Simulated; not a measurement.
Start of a relaxation of (GaN)4/(ZnO)4 wurtzite (10-10) superlattice on ZnO -1.0%:

```yaml
crystal:
  lattice:
    - [3.24669, 0.00000, 0.00000]
    - [0.00000, 5.24087, 0.00000]
    - [0.00000, 0.00000, 22.50138]
  atoms:
    - { symbol: Ga, position: [0.00000, 0.00000, 0.00000] }
    - { symbol: N, position: [0.00000, 0.37600, 0.00000] }
    - { symbol: Ga, position: [0.50000, 0.50000, 0.04097] }
    - { symbol: N, position: [0.50000, 0.87600, 0.04097] }
    - { symbol: Ga, position: [0.50000, 0.00000, 0.12290] }
    - { symbol: N, position: [0.50000, 0.37600, 0.12290] }
    - { symbol: Ga, position: [0.00000, 0.50000, 0.16386] }
    - { symbol: N, position: [0.00000, 0.87600, 0.16386] }
    - { symbol: Ga, position: [0.00000, 0.00000, 0.24579] }
    - { symbol: N, position: [0.00000, 0.37600, 0.24579] }
    - { symbol: Ga, position: [0.50000, 0.50000, 0.28676] }
    - { symbol: N, position: [0.50000, 0.87600, 0.28676] }
    - { symbol: Ga, position: [0.50000, 0.00000, 0.36869] }
    - { symbol: N, position: [0.50000, 0.37600, 0.36869] }
    - { symbol: Ga, position: [0.00000, 0.50000, 0.40966] }
    - { symbol: N, position: [0.00000, 0.87600, 0.40966] }
    - { symbol: Zn, position: [0.00000, 0.00000, 0.49299] }
    - { symbol: O, position: [0.00000, 0.37600, 0.49299] }
    - { symbol: Zn, position: [0.50000, 0.50000, 0.53536] }
    - { symbol: O, position: [0.50000, 0.87600, 0.53536] }
    - { symbol: Zn, position: [0.50000, 0.00000, 0.62009] }
    - { symbol: O, position: [0.50000, 0.37600, 0.62009] }
    - { symbol: Zn, position: [0.00000, 0.50000, 0.66246] }
    - { symbol: O, position: [0.00000, 0.87600, 0.66246] }
    - { symbol: Zn, position: [0.00000, 0.00000, 0.74720] }
    - { symbol: O, position: [0.00000, 0.37600, 0.74720] }
    - { symbol: Zn, position: [0.50000, 0.50000, 0.78956] }
    - { symbol: O, position: [0.50000, 0.87600, 0.78956] }
    - { symbol: Zn, position: [0.50000, 0.00000, 0.87430] }
    - { symbol: O, position: [0.50000, 0.37600, 0.87430] }
    - { symbol: Zn, position: [0.00000, 0.50000, 0.91667] }
    - { symbol: O, position: [0.00000, 0.87600, 0.91667] }
```

Computed with PBE (plane waves to 420 eV, PAW). Spin–orbit coupling is left out. Its k-point mesh 7×5×1, Fermi–Dirac width 0.01 eV.

Held fixed: cell quantities a, b, angles; free forces relaxed under 0.02 eV/Å.

### Question
What does it relax into, and how much energy is released?

### Answer
The energy falls by 0.239 eV, and the end has space group Pmc2_1, which the start had and the run cannot lower.

```yaml
crystal:
  lattice:
    - [3.24669, 0.00000, 0.00000]
    - [0.00000, 5.24087, 0.00000]
    - [0.00000, 0.00000, 22.59941]
  atoms:
    - { symbol: Ga, position: [0.00000, 0.99805, 0.00167] }
    - { symbol: N, position: [0.00000, 0.36774, 0.00186] }
    - { symbol: Ga, position: [0.50000, 0.48983, 0.04087] }
    - { symbol: N, position: [0.50000, 0.86723, 0.03983] }
    - { symbol: Ga, position: [0.50000, 0.99123, 0.12285] }
    - { symbol: N, position: [0.50000, 0.36798, 0.12378] }
    - { symbol: Ga, position: [0.00000, 0.49027, 0.16401] }
    - { symbol: N, position: [0.00000, 0.86769, 0.16310] }
    - { symbol: Ga, position: [0.00000, 0.99027, 0.24565] }
    - { symbol: N, position: [0.00000, 0.36769, 0.24656] }
    - { symbol: Ga, position: [0.50000, 0.49123, 0.28680] }
    - { symbol: N, position: [0.50000, 0.86798, 0.28588] }
    - { symbol: Ga, position: [0.50000, 0.98983, 0.36878] }
    - { symbol: N, position: [0.50000, 0.36723, 0.36983] }
    - { symbol: Ga, position: [0.00000, 0.49805, 0.40798] }
    - { symbol: N, position: [0.00000, 0.86774, 0.40779] }
    - { symbol: Zn, position: [0.00000, 0.99330, 0.49060] }
    - { symbol: O, position: [0.00000, 0.38661, 0.49028] }
    - { symbol: Zn, position: [0.50000, 0.50728, 0.53531] }
    - { symbol: O, position: [0.50000, 0.88841, 0.53707] }
    - { symbol: Zn, position: [0.50000, 0.00659, 0.62023] }
    - { symbol: O, position: [0.50000, 0.38899, 0.61863] }
    - { symbol: Zn, position: [0.00000, 0.50767, 0.66225] }
    - { symbol: O, position: [0.00000, 0.88914, 0.66377] }
    - { symbol: Zn, position: [0.00000, 0.00767, 0.74740] }
    - { symbol: O, position: [0.00000, 0.38914, 0.74589] }
    - { symbol: Zn, position: [0.50000, 0.50659, 0.78943] }
    - { symbol: O, position: [0.50000, 0.88899, 0.79103] }
    - { symbol: Zn, position: [0.50000, 0.00728, 0.87435] }
    - { symbol: O, position: [0.50000, 0.38841, 0.87258] }
    - { symbol: Zn, position: [0.00000, 0.49330, 0.91906] }
    - { symbol: O, position: [0.00000, 0.88661, 0.91938] }
```
